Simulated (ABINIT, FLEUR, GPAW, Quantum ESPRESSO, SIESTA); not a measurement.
# SrF2 (Fm-3m, 3 atoms in the cell) computed with different codes at matched settings

Self-consistent single point.

```xyz
3
Lattice="0.0000 2.8474 2.8474 2.8474 0.0000 2.8474 2.8474 2.8474 0.0000" Properties=species:S:1:pos:R:3 pbc="T T T"
Sr     0.0000     0.0000     0.0000
F      4.2711     4.2711     4.2711
F      1.4237     1.4237     1.4237
```

Shared settings, as Quantum ESPRESSO writes them: occupations = fixed; K_POINTS = automatic 2 2 2 0 0 0. Potentials and cutoffs stand in the table.

```json
[
 {"code": "ABINIT", "model": "PBE, PAW (JTH v2.0 PBE PAW)", "pressure (GPa)": "6.69", "gap on the mesh (eV)": "7.227", "cutoff": "653 eV"},
 {"code": "SIESTA", "model": "GGA PBE, numerical atomic orbitals DZP, PseudoDojo PBE standard norm-conserving potentials (rewritten from UPF to PSML)", "pressure (GPa)": "6.20", "gap on the mesh (eV)": "6.637", "cutoff": "grid 300 Ry"},
 {"code": "GPAW", "model": "PBE, GPAW PAW datasets PBE (gpaw-data 1.0.1)", "pressure (GPa)": "–", "gap on the mesh (eV)": "7.226", "cutoff": "950 eV"},
 {"code": "FLEUR", "model": "PBE, all-electron FLAPW (FLEUR), scalar-relativistic valence", "pressure (GPa)": "–", "gap on the mesh (eV)": "7.383", "cutoff": "Kmax 3.9 1/bohr"},
 {"code": "Quantum ESPRESSO", "model": "PBE, PSlibrary ultrasoft (PBE, semicore) pseudopotentials", "pressure (GPa)": "6.83", "gap on the mesh (eV)": "7.225", "cutoff": "55 Ry"}
]
```

A dash marks a value that a program does not give, or that is left out as unsure.

Gaps are read on the mesh.

The spread over the programs that give each value: pressure within 0.63 GPa; gap on the mesh within 0.746 eV.

SIESTA uses small atom-centred bases, whose incompleteness enters pressures, forces and empty levels differently from a plane-wave cutoff. FLEUR treats all electrons, but the usual bases taken here (sphere radii, linearisation, local orbitals, empty states) were not tested for convergence, so the values are no reference for the others. The pressure of GPAW is left out: its cutoff lies under the one at which its stress was checked. In the gap, SIESTA (by 0.590) and FLEUR (by 0.156) lie more than 0.12 eV from the median of the plane-wave programs.

On the base mesh (8 8 8 0 0 0) the same programs gave: Quantum ESPRESSO pressure 6.26 GPa, gap on the mesh 7.246 eV; ABINIT pressure 6.14 GPa, gap on the mesh 7.248 eV; GPAW gap on the mesh 7.247 eV; FLEUR gap on the mesh 7.395 eV; SIESTA pressure 7.11 GPa, gap on the mesh 6.715 eV.

The values differ from the base mesh's, so the mesh still matters here: the table compares the programs at equal settings.

The starting cell comes from a database of computed structures (which also holds hypothetical and non-ambient phases and stackings), without a prior relaxation at this level. Its lattice was rescaled by a random factor within 2.5 % of one.

Left out of this page: CP2K (on another mesh); Elk (unsound by tests on forces, stress, charge or solver warnings).
